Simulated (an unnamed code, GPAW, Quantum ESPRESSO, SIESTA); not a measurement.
**One structure in several programs: V2OF5 (C2, 8 atoms in the cell)**

Self-consistent single point, at a second geometry (lattice scaled by 0.98). First geometry:

```
CELL_PARAMETERS angstrom
      4.23736    -2.43783     0.00000
      4.23736     2.43783     0.00000
     -0.12700     0.00000     4.58513
ATOMIC_POSITIONS crystal
  V  0.66974 0.64368 0.23573
  V  0.35632 0.33026 0.76427
  O  0.62101 0.37899 0.00000
  F  0.35945 0.64055 0.50000
  F  0.00169 0.36167 0.49874
  F  0.63833 0.99831 0.50126
  F  0.35915 0.00077 0.99684
  F  0.99923 0.64085 0.00316
```
Moments meant for the start (each program seeds them in its own way; μB, in the order of the atoms V V O F F F F F): 2.0 2.0 0.0 0.0 0.0 0.0 0.0 0.0.

Shared settings, as the unnamed code writes them: kpoints.mp_grid.grid = 3 3 3; scf.occupations.method = fermi_dirac; scf.occupations.width = 0.01 eV. Potentials and cutoffs stand in the table.

```
code                                                                                                                                      model  ΔF from the first geometry (meV/atom)  pressure (GPa)  largest force (eV/Å)  size of the net moment (μB/atom)       cutoff
----------------  -----------------------------------------------------------------------------------------------------------------------------  -------------------------------------  --------------  --------------------  --------------------------------  -----------
GPAW                                                                                      PBEsol, GPAW PAW datasets PBEsol (made by gpaw-setup)                                   -2.7               –                 0.282                              0.38       900 eV
SIESTA            GGA PBEsol, numerical atomic orbitals TZP, PseudoDojo PBEsol standard norm-conserving potentials (rewritten from UPF to PSML)                                  -29.2           -1.78                 0.367                              0.38  grid 350 Ry
unnamed                                                                                                         PBEsol, PAW files made with PBE                                  -10.2            1.84                 0.256                              0.38      default
Quantum ESPRESSO                                                          PBEsol, PseudoDojo standard norm-conserving (PBESOL) pseudopotentials                                  -12.1            1.96                 0.257                              0.38        85 Ry
```

For the unnamed code (by 0.6 GPa) the energy change implies a higher mean pressure, against the two pressures, than for the other programs: a sign of finite-basis (Pulay) stress.

Size of the force on each atom (eV/Å): Sizes of forces hide their directions.

| code | V1 | V2 | O3 | F4 | F5 | F6 | F7 | F8 |
|---|---|---|---|---|---|---|---|---|
| GPAW | 0.252 | 0.252 | 0.282 | 0.235 | 0.236 | 0.236 | 0.260 | 0.260 |
| SIESTA | 0.367 | 0.367 | 0.349 | 0.196 | 0.161 | 0.161 | 0.201 | 0.201 |
| unnamed code | 0.256 | 0.256 | 0.214 | 0.133 | 0.142 | 0.142 | 0.155 | 0.155 |
| Quantum ESPRESSO | 0.257 | 0.257 | 0.189 | 0.117 | 0.128 | 0.128 | 0.139 | 0.139 |

A dash marks a value that a program does not give, or that is left out as unsure.

On the unnamed code's run: the magnetic order is the one reached from the typed start; others were not searched systematically.

The spread over the programs that give each value: ΔF from the first geometry within 26.5 meV/atom; pressure within 3.74 GPa; largest force within 0.111 eV/Å; size of the net moment within 0.00 μB/atom.

SIESTA uses small atom-centred bases, whose incompleteness enters pressures, forces and empty levels differently from a plane-wave cutoff. The unnamed code's pressure is given at a fixed set of plane waves, as the other plane-wave codes print theirs; with its correction for the finite basis it is 2.46 GPa (the shift of 0.62 GPa shows how far the cutoff is from converged). The pressure of GPAW is left out: its cutoff lies under the one at which its stress was checked. In the pressure, SIESTA (by 3.67) lies more than 1 GPa from the median of the plane-wave programs. In the force vectors, GPAW (by 0.106) and SIESTA (by 0.134) lie more than 0.08 eV/Å from the median of the plane-wave programs. GPAW's energy change (-2.7 meV/atom) also stands apart from those of the unnamed code and Quantum ESPRESSO (-10.2 and -12.1), which use the same functional. Its datasets or another filling of the V d orbitals may be the cause: equal net moments don't prove equal electronic states.

The shared mesh is coarse (it stands for a supercell whose shortest vector is 13 Å), so the values are not converged in it.

The starting cell comes from a database of computed structures (which also holds hypothetical and non-ambient phases and stackings), without a prior relaxation at this level. For this run, on top of that: lattice scaled by 0.98.

Keys are those of the unnamed code.
